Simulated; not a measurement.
Take KTaO3 in the cubic perovskite structure (space group Pm-3m, No. 221; a = 3.989 Å) as the base. Axes: x, y, z lie along the cube axes.

All numbers come from r2SCAN, PAW, 500 eV (spin-orbit coupling left out), earlier PAW set.

Modification: uniaxial strain ε_yy = +4.86 %, all other strain components held at zero, atoms kept on their centrosymmetric sites (P4/mmm), where the forces vanish by symmetry.

Predict the stress tensor and what it implies for the stiffness.

Stress of the strained cell less that of the base (GPa, compression positive):
```
  -3.59    0.00    0.00
   0.00  -17.44    0.00
   0.00    0.00   -3.59
```

Then −Δσ_ii/ε with ε = 0.0486 gives secant stiffness values (nonlinear terms included at this strain): C22 ≈ 359 GPa, C12 ≈ 74 GPa and C23 ≈ 74 GPa.

As a check, the harmonic strain energy −½ V₀ Δσ:ε is 34 meV/atom; the computed energy rise is 37 meV/atom.

Stability against distortions was not tested: a polar shift of Ta against O along y, which such a stretch favours in this perovskite, was excluded by symmetry and would change the stress.
